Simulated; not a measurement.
Consider YN in the rock salt structure (space group Fm-3m, No. 225; a = 4.8957 Å). Axes: x, y, z lie along the cube axes.

Level of theory: r2SCAN, PAW, 500 eV (no spin-orbit coupling).

A first run, uniaxial strain ε_xx = +1.57 %, gives secant values C11 ≈ 300 GPa and C12 ≈ 84 GPa from its stress. A second run applies biaxial strain +2.24 %, plane normal [001], relaxed out of plane.

### Question
What does linear elasticity predict for −ε⊥/ε∥ in the second run, and what does the run give?

### Answer
Linear elasticity: 2 C12/C11 = 0.56. The run gives 0.49; any difference comes from nonlinear terms at these strains and numerical noise.

Stability against distortions was not tested.
